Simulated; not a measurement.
Starting structure for the (111)A surface of zinc-blende GaAs, Ga-terminated, 2x2 with 3 H on 4 top atoms (bottom of the slab: 3 H on 4 bottom sites).

```yaml
crystal:
  lattice:
    - [8.12558, 0.00000, 0.00000]
    - [-4.06279, 7.03696, 0.00000]
    - [0.00000, 0.00000, 30.00000]
  atoms:
    - { symbol: As, position: [0.00000, 0.00000, 0.31982] }
    - { symbol: As, position: [0.50000, 0.00000, 0.31982] }
    - { symbol: As, position: [0.00000, 0.50000, 0.31982] }
    - { symbol: As, position: [0.50000, 0.50000, 0.31982] }
    - { symbol: Ga, position: [0.33333, 0.16667, 0.34746] }
    - { symbol: Ga, position: [0.83333, 0.16667, 0.34746] }
    - { symbol: Ga, position: [0.33333, 0.66667, 0.34746] }
    - { symbol: Ga, position: [0.83333, 0.66667, 0.34746] }
    - { symbol: As, position: [0.33333, 0.16667, 0.43039] }
    - { symbol: As, position: [0.83333, 0.16667, 0.43039] }
    - { symbol: As, position: [0.33333, 0.66667, 0.43039] }
    - { symbol: As, position: [0.83333, 0.66667, 0.43039] }
    - { symbol: Ga, position: [0.16667, 0.33333, 0.45803] }
    - { symbol: Ga, position: [0.66667, 0.33333, 0.45803] }
    - { symbol: Ga, position: [0.16667, 0.83333, 0.45803] }
    - { symbol: Ga, position: [0.66667, 0.83333, 0.45803] }
    - { symbol: As, position: [0.16667, 0.33333, 0.54097] }
    - { symbol: As, position: [0.66667, 0.33333, 0.54097] }
    - { symbol: As, position: [0.16667, 0.83333, 0.54097] }
    - { symbol: As, position: [0.66667, 0.83333, 0.54097] }
    - { symbol: Ga, position: [0.00000, 0.00000, 0.56861] }
    - { symbol: Ga, position: [0.50000, 0.00000, 0.56861] }
    - { symbol: Ga, position: [0.00000, 0.50000, 0.56861] }
    - { symbol: Ga, position: [0.50000, 0.50000, 0.56861] }
    - { symbol: As, position: [0.00000, 0.00000, 0.65154] }
    - { symbol: As, position: [0.50000, 0.00000, 0.65154] }
    - { symbol: As, position: [0.00000, 0.50000, 0.65154] }
    - { symbol: As, position: [0.50000, 0.50000, 0.65154] }
    - { symbol: Ga, position: [0.33333, 0.16667, 0.67918] }
    - { symbol: Ga, position: [0.83333, 0.16667, 0.67918] }
    - { symbol: Ga, position: [0.33333, 0.66667, 0.67918] }
    - { symbol: Ga, position: [0.83333, 0.66667, 0.67918] }
    - { symbol: H, position: [0.00000, 0.00000, 0.26782] }
    - { symbol: H, position: [0.50000, 0.00000, 0.26782] }
    - { symbol: H, position: [0.00000, 0.50000, 0.26782] }
    - { symbol: H, position: [0.33333, 0.16667, 0.73218] }
    - { symbol: H, position: [0.83333, 0.16667, 0.73218] }
    - { symbol: H, position: [0.33333, 0.66667, 0.73218] }
```

Level of theory: PBE (plane waves to 420 eV, PAW).

Set-up: 38 atoms, 13.9 Å thick at the start with caps and adatoms (thin: gaps and levels are the slab's own); mesh 3x3x1; 0.025 eV smearing; dipole correction on; 8 atoms held, the rest relaxed; symmetry of the start imposed; no spin, no spin-orbit, no U. Held atoms (counted from 1): 9, 10, 11, 12, 13, 14, 15, 16.

Q: Which atoms move most when this structure relaxes, how far, and what energy is gained?

A: the energy falls by 1.03 eV. Moves over a fifth of the largest (Å, atoms counted from 1):

| atom | Δx | Δy | Δz |
|---|---|---|---|
| Ga32 | 0.00 | 0.00 | -0.53 |
| As4 | 0.00 | 0.00 | -0.35 |
| H33 | -0.03 | 0.02 | 0.20 |
| H34 | 0.03 | 0.02 | 0.21 |
| H35 | 0.00 | -0.03 | 0.20 |
| Ga5 | 0.00 | 0.18 | 0.00 |
| Ga7 | 0.16 | -0.09 | 0.00 |
| Ga8 | -0.16 | -0.09 | 0.00 |
| As1 | 0.03 | -0.02 | 0.17 |
| As2 | -0.03 | -0.02 | 0.17 |
| As3 | 0.00 | 0.03 | 0.17 |
| Ga29 | 0.05 | -0.03 | 0.09 |
| Ga30 | -0.05 | -0.03 | 0.09 |
| Ga31 | 0.00 | 0.06 | 0.09 |

Path of the relaxation:

```csv
step,E − E_final (eV)
1,1.026
2,0.363
3,0.070
4,0.002
5,0.000
6,0.000
```
